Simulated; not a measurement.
# Hf2BS (space group P6_3/mmc, No. 194; the MAX-phase boride also written Hf2SB, a synthesised compound; cell built from the structure type and relaxed)

Hf$_{2}$BS is taken in the hexagonal space group P6₃/mmc (No. 194), Pearson symbol hP8. Conventional cell: a = b = 3.445 Å, c = 12.006 Å, α = β = 90.00°, γ = 120.00°. Hf on 4f has 3 B at 2.353 Å and 3 S at 2.645 Å (octahedral). B on 2a is coordinated by 6 Hf at 2.353 Å (octahedral). S on 2d is coordinated by 6 Hf at 2.645 Å (trigonal prismatic). (Neighbours: up to the widest gap in distance over summed covalent radii, below 1.35, at either atom; cation-cation and far metal-metal contacts left out.)

Calculations: DFT with PBEsol, PAW potentials and a 420 eV plane-wave cutoff, spin-orbit coupling left out. k-mesh 16×16×4 (Γ-centred); smearing 0.05 eV (Fermi–Dirac).

The volume per atom is 15.42 Å³ and the density is 10.76 g/cm³. The band gap is zero. The total energy is -8059.660 eV/atom (σ→0; compares only within this code and set-up).

No phonon test of stability was made. The final runs are not spin-polarised.
